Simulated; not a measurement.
zinc blende GaAs, (001) cell, strained to InP -2.0% (held in plane at the lattice of InP strained by -2 %): strain +1.67 and +1.67 % in plane, -1.41 % along the normal after relaxing.

```xyz
4
Lattice="4.1305 0.0000 0.0000 0.0000 4.1305 0.0000 0.0000 0.0000 5.6645" Properties=species:S:1:pos:R:3 pbc="T T T"
Ga     0.0000     0.0000     0.0000
As     2.0652     0.0000     1.4161
Ga     2.0652     2.0652     2.8323
As     0.0000     2.0652     4.2484
```

Methods: PBE (plane waves to 420 eV, PAW); r2SCAN (plane waves to 500 eV, PAW); PBE with spin-orbit coupling (plane waves to 420 eV, PAW); HSE06 (plane waves to 420 eV, PAW); HSE06 with spin-orbit coupling (plane waves to 420 eV, PAW). Geometries and values that name no level are of the first. Values not marked SOC have no spin–orbit coupling; PBE gaps are too small against experiment. Its k-point mesh 8×8×6, Fermi–Dirac width 0.01 eV. HSE06 ran on meshes of its own (5×5×4, 4×4×3); its edges and gaps are taken over the mesh and over extra points off it, mostly where PBE has its edges.

All levels ran on one geometry.

```
level       mesh    gap (eV)  valence edge over the mean potential (eV)  conduction edge (eV)
---------  -----  ----------  -----------------------------------------  --------------------
PBE        8×8×6  under 0.05                                          –                     –
r2SCAN     8×8×6        0.37                                       1.32                  1.68
HSE06      5×5×4         [?]                                        [?]                   [?]
PBE+SOC    8×8×6  under 0.05                                          –                     –
HSE06+SOC  4×4×3         [?]                                        [?]                   [?]
```

### Question
What belongs in the gaps?

### Answer

- HSE06, gap (eV): 0.72
- HSE06, valence edge over the mean potential (eV): 1.18
- HSE06, conduction edge (eV): 1.90
- HSE06+SOC, gap (eV): 0.66
- HSE06+SOC, valence edge over the mean potential (eV): 1.26
- HSE06+SOC, conduction edge (eV): 1.92
